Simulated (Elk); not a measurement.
Band structure of TiS₂ (P-3m1, 3 atoms in the cell).

```xyz
3
Lattice="1.6699 -2.8923 0.0000 1.6699 2.8923 0.0000 0.0000 0.0000 5.5826" Properties=species:S:1:pos:R:3 pbc="T T T"
Ti     0.0000     0.0000     0.0000
S      1.6699     0.9641     1.3956
S      1.6699    -0.9641     4.1869
```

Computed with PBE, all-electron FP-LAPW, Elk's shipped species files, default APW+lo basis run with Elk.

Settings: xctype = 20; swidth = 0.00367493 Ha; ngridk = 11 11 6; rmtscf = 0.92; maxscl = 100.

The starting cell has typed, rounded lattice constants, without a prior relaxation at this level. Its lattice was rescaled by a random factor within 2.5 % of one. Spin polarisation is off, so a magnetic state, if there is one, cannot be reached. Values depend on the basis (sphere radii, cutoffs, local orbitals), which need not be converged.

Levels in eV from the Fermi level, bands 9 to 16:
```tsv
point	9	10	11	12	13	14	15	16
Γ	-2.89	0.06	0.20	0.20	0.55	0.55	0.98	3.80
M	-3.07	-2.78	-2.74	-1.59	0.26	1.75	2.20	4.06
K	-4.35	-2.74	-2.74	-2.40	1.30	2.03	2.03	3.30
A	-2.84	-2.59	0.01	0.01	0.54	0.54	1.72	4.17
L	-2.95	-2.93	-1.23	-1.22	-0.09	1.74	2.16	3.71
H	-4.00	-3.18	-2.25	-2.25	1.32	1.63	1.63	4.04
```

Bands cross the Fermi level along this path, so the cell is metallic at this level.
